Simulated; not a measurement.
Cell of (ZnO)6/(CdO)6 wurtzite (0001) superlattice on CdO +3.0% (a hypothetical cell named after its starting type: its layers are nearly flat, as in hexagonal BN, not buckled as in wurtzite, and its ZnO is strongly stretched in the plane), with its geometry taken from a PBE run:

```xyz
24
Lattice="3.7801 0.0000 0.0000 -1.8900 3.2736 0.0000 0.0000 0.0000 27.3490" Properties=species:S:1:pos:R:3 pbc="T T T"
Zn     0.0000     2.1824    -0.3035
O      0.0000     2.1824     1.7629
Zn     1.8900     1.0912     1.7676
O      1.8900     1.0912     3.8158
Zn     0.0000     2.1824     3.8110
O      0.0000     2.1824     5.8601
Zn     1.8900     1.0912     5.8650
O      1.8900     1.0912     7.9128
Zn     0.0000     2.1824     7.9082
O      0.0000     2.1824     9.9420
Zn     1.8900     1.0912     9.9791
O      1.8900     1.0912    12.1689
Cd     0.0000     2.1824    12.2721
O      0.0000     2.1824    14.7566
Cd     1.8900     1.0912    14.7468
O      1.8900     1.0912    17.2523
Cd     0.0000     2.1824    17.2613
O      0.0000     2.1824    19.7693
Cd     1.8900     1.0912    19.7613
O      1.8900     1.0912    22.2655
Cd     0.0000     2.1824    22.2763
O      0.0000     2.1824    24.8540
Cd     1.8900     1.0912    24.7514
O      1.8900     1.0912    27.0816
```

The numbers are results of HSE06 (plane waves to 420 eV, PAW), not measurements. No spin–orbit coupling. Its k-point mesh 6×6×1, Fermi–Dirac width 0.01 eV.

Problem. Give the plane-averaged electrostatic potential energy of an electron along the normal (the smooth PAW potential), about its mean over the cell.

Solution. 
```
z (Å) | V (eV)
    0.000 | ####### -3.65
    0.285 | ################### 1.21
    0.427 | ######################### 3.60
    0.712 | ############################## 5.57
    0.855 | ############################# 5.30
    1.140 | ###################### 2.33
    1.424 | ########## -2.62
    1.567 | ##### -4.47
    1.852 | ### -5.31
    1.994 | ###### -4.14
    2.279 | ################# 0.29
    2.564 | ########################### 4.48
    2.706 | ############################# 5.36
    2.991 | ############################ 4.67
    3.134 | ######################## 3.12
    3.419 | ############ -1.79
    3.704 | ### -5.19
    3.846 | ### -5.50
    4.131 | ######### -2.98
    4.273 | ############### -0.67
    4.558 | ########################## 4.01
    4.843 | ############################## 5.59
    4.986 | ############################# 5.11
    5.270 | #################### 1.73
    5.555 | ######## -3.13
    5.698 | #### -4.79
    5.983 | #### -5.13
    6.125 | ####### -3.74
    6.410 | ################## 0.90
    6.695 | ############################ 4.75
    6.837 | ############################## 5.47
    7.122 | ########################### 4.39
    7.265 | ####################### 2.62
    7.549 | ########## -2.32
    7.834 | ### -5.35
    7.977 | ### -5.38
    8.262 | ########## -2.45
    8.404 | ################ -0.05
    8.689 | ########################### 4.38
    8.974 | ############################## 5.56
    9.116 | ############################ 4.95
    9.401 | ################### 1.01
    9.544 | ############ -1.59
    9.829 | ### -5.30
   10.113 | #### -5.12
   10.256 | ######## -3.52
   10.541 | ################### 1.24
   10.683 | ######################## 3.36
   10.968 | ############################# 5.38
   11.253 | ############################ 4.87
   11.395 | ########################## 3.81
   11.680 | ############### -0.46
   11.823 | ######### -2.75
   12.108 | ## -5.81
   12.393 | ### -5.27
   12.535 | ####### -3.75
   12.820 | ################# 0.34
   12.962 | ##################### 1.93
   13.247 | ########################### 4.18
   13.532 | ############################ 4.81
   13.675 | ########################### 4.52
   13.959 | ###################### 2.49
   14.244 | ############# -1.46
   14.387 | ####### -3.63
   14.672 |  -6.45
   14.814 |  -6.53
   15.099 | ####### -3.90
   15.384 | ################## 0.58
   15.526 | ###################### 2.42
   15.811 | ########################### 4.55
   15.954 | ############################ 4.87
   16.238 | ########################### 4.35
   16.523 | ##################### 1.97
   16.666 | ################ -0.05
   16.951 | ##### -4.41
   17.093 | ## -5.94
   17.378 | # -6.23
   17.663 | ######### -3.03
   17.805 | ############## -0.76
   18.090 | ####################### 2.89
   18.233 | ########################## 4.01
   18.518 | ############################ 4.82
   18.802 | ########################## 3.92
   18.945 | ####################### 2.78
   19.230 | ############## -0.98
   19.372 | ######## -3.22
   19.657 | # -6.30
   19.942 | ## -5.83
   20.084 | ###### -4.25
   20.369 | ################# 0.16
   20.512 | ##################### 2.12
   20.797 | ########################### 4.42
   21.082 | ############################ 4.86
   21.224 | ########################### 4.49
   21.509 | ###################### 2.29
   21.651 | ################# 0.38
   21.936 | ###### -4.07
   22.221 |  -6.57
   22.364 |  -6.40
   22.648 | ######## -3.46
   22.933 | ################### 0.98
   23.076 | ####################### 2.61
   23.361 | ########################### 4.56
   23.503 | ############################ 4.82
   23.788 | ########################## 4.11
   24.073 | ##################### 1.81
   24.215 | ################# 0.18
   24.500 | ####### -3.90
   24.643 | ### -5.37
   24.928 | ## -5.75
   25.212 | ########## -2.58
   25.355 | ################ -0.26
   25.640 | ########################## 3.92
   25.782 | ############################ 4.93
   26.067 | ############################# 5.35
   26.352 | ######################## 3.22
   26.494 | ################### 1.04
   26.779 | ####### -3.68
   26.922 | ### -5.21
   27.207 | ### -5.22
```
